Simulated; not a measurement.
Structures of equal composition on the (111) surface of germanium: C on one of 4 surface atoms, H on every dangling bond; C on one of 4 atoms under the surface, H on every dangling bond. The slabs share one bottom face, and each structure is named by its start. These are constructed structures in small cells; real faces may alloy, dewet or reconstruct in larger ones, and not all known structures of the face are among them. Slabs of about 15 Å with all that they carry, Fermi-Dirac smearing of 0.025 eV. Bottom of the slabs: germanium without C, H on every dangling bond, free. Relaxed from the named starts with such symmetry as they have, on meshes of like density; energies extrapolated to zero smearing; no spin-orbit coupling, no U. Spin-polarised runs, if any, are marked in brackets, and their order is one that fits the cell; the others ran without spin. Where a second, spin-polarised start was run, the lower counts.

Method: PBE (plane waves to 420 eV, PAW).

### Question
Order them by energy per 1x1 cell (lowest first) at the level PBE.

### Answer
C on one of 4 surface atoms, H on every dangling bond (0.000 eV, no gap over 0.04 eV on the mesh), C on one of 4 atoms under the surface, H on every dangling bond (0.202 eV, no gap over 0.04 eV on the mesh)
